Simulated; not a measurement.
# SrTiO3, response to strain

Base system: SrTiO₃ in the cubic perovskite structure (space group Pm-3m, No. 221; a = 3.891 Å). Axes: x, y, z lie along the cube axes.

Strains are applied to the cell and any free atomic positions relax.

Computed with an electronic-structure code, PBEsol, PAW, cutoff 420 eV, no spin-orbit coupling.

Notes on the quantities. energy relative to the base: free energy F; pressure: mean of the normal stresses, compression positive.

```csv
variant,energy relative to the base,pressure,band gap,smallest direct gap
base,0 meV/atom,-0.01 GPa,1.85 eV,2.19 eV
tensor shear ε_xy = +1.67 %,+4.7 meV/atom,0.08 GPa,1.77 eV,___
tensor shear ε_xy = +0.33 %,+0.2 meV/atom,0.00 GPa,1.84 eV,2.16 eV
tensor shear ε_xy = +0.67 %,+0.7 meV/atom,0.01 GPa,1.82 eV,2.13 eV
tensor shear ε_xy = +1.00 %,+1.7 meV/atom,0.03 GPa,1.80 eV,2.10 eV
tensor shear ε_xy = +1.33 %,+3.0 meV/atom,0.05 GPa,___,2.07 eV
```

Problem. What belongs in the blanks?

Solution. 
- tensor shear ε_xy = +1.67 %, smallest direct gap: 2.04 eV
- tensor shear ε_xy = +1.33 %, band gap: 1.79 eV

No phonon test of stability was made. All final runs are without spin polarisation. Many cubic perovskites are stable only at high temperature; tilts and polar distortions were not tested.
